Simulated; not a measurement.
Consider a 32-atom cell of (Al,Ga)N started in the wurtzite structure, site fractions Al 0.375, Ga 0.625, short-range order +0.02 in the first shell of the mixed sites (0 is random, a negative value favours unlike neighbours), space group Cm at the end. Its relaxed structure:

```yaml
crystal:
  lattice:
    - [6.36659, 0.00076, -0.00087]
    - [-3.18264, 5.51401, 0.00087]
    - [-0.00140, 0.00081, 10.33219]
  atoms:
    - { symbol: Al, position: [0.16505, 0.33230, 0.00039] }
    - { symbol: Ga, position: [0.16510, 0.33183, 0.49892] }
    - { symbol: Ga, position: [0.16640, 0.83360, 0.00195] }
    - { symbol: Ga, position: [0.16611, 0.83389, 0.49742] }
    - { symbol: Ga, position: [0.66725, 0.33275, 0.00184] }
    - { symbol: Ga, position: [0.66717, 0.33283, 0.49752] }
    - { symbol: Al, position: [0.66770, 0.83495, 0.00039] }
    - { symbol: Ga, position: [0.66817, 0.83490, 0.49892] }
    - { symbol: Al, position: [0.33298, 0.16770, 0.24797] }
    - { symbol: Ga, position: [0.33365, 0.16726, 0.75072] }
    - { symbol: Ga, position: [0.33418, 0.66582, 0.24744] }
    - { symbol: Ga, position: [0.33374, 0.66626, 0.75176] }
    - { symbol: Al, position: [0.83385, 0.16615, 0.24684] }
    - { symbol: Al, position: [0.83352, 0.16648, 0.75160] }
    - { symbol: Al, position: [0.83230, 0.66702, 0.24797] }
    - { symbol: Ga, position: [0.83274, 0.66635, 0.75072] }
    - { symbol: N, position: [0.16238, 0.32541, 0.18579] }
    - { symbol: N, position: [0.15870, 0.32941, 0.69016] }
    - { symbol: N, position: [0.16293, 0.83707, 0.19247] }
    - { symbol: N, position: [0.16676, 0.83324, 0.68837] }
    - { symbol: N, position: [0.66676, 0.33324, 0.19349] }
    - { symbol: N, position: [0.67073, 0.32927, 0.68969] }
    - { symbol: N, position: [0.67459, 0.83762, 0.18579] }
    - { symbol: N, position: [0.67059, 0.84130, 0.69016] }
    - { symbol: N, position: [0.33335, 0.16764, 0.43303] }
    - { symbol: N, position: [0.33019, 0.17062, 0.94129] }
    - { symbol: N, position: [0.33387, 0.66613, 0.43775] }
    - { symbol: N, position: [0.33701, 0.66299, 0.94401] }
    - { symbol: N, position: [0.83361, 0.16639, 0.43151] }
    - { symbol: N, position: [0.83690, 0.16310, 0.93782] }
    - { symbol: N, position: [0.83236, 0.66665, 0.43303] }
    - { symbol: N, position: [0.82938, 0.66981, 0.94129] }
```

The mixing enthalpy is taken against the end members in the wurtzite type, relaxed in the same cell and mesh.

Values marked by level come from PBE (plane waves to 420 eV, PAW); HSE06 (plane waves to 420 eV, PAW). Geometries and values that name no level are of the first. Scalar-relativistic, without spin–orbit coupling; PBE gaps are too small against experiment. Its k-point mesh 4×4×2, Fermi–Dirac width 0.01 eV. HSE06 ran on meshes of its own (3×3×2); its edges and gaps are taken over the mesh and over extra points off it, mostly where PBE has its edges.

```tsv
end member	weight	volume per atom (Å³)	PBE gap (eV)
AlN	0.375	10.65	4.03
GaN	0.625	11.76	1.71
```

Question: Predict the alloy's mixing enthalpy and gap.

Answer: The mixing enthalpy per site of the mixed sublattice comes out as 12 meV. The PBE gap over the mesh and listed points off it is 2.45 eV, the HSE06 gap (3×3×2 mesh) is 3.72 eV and the gap bowing from this cell (PBE) is 0.5 eV.
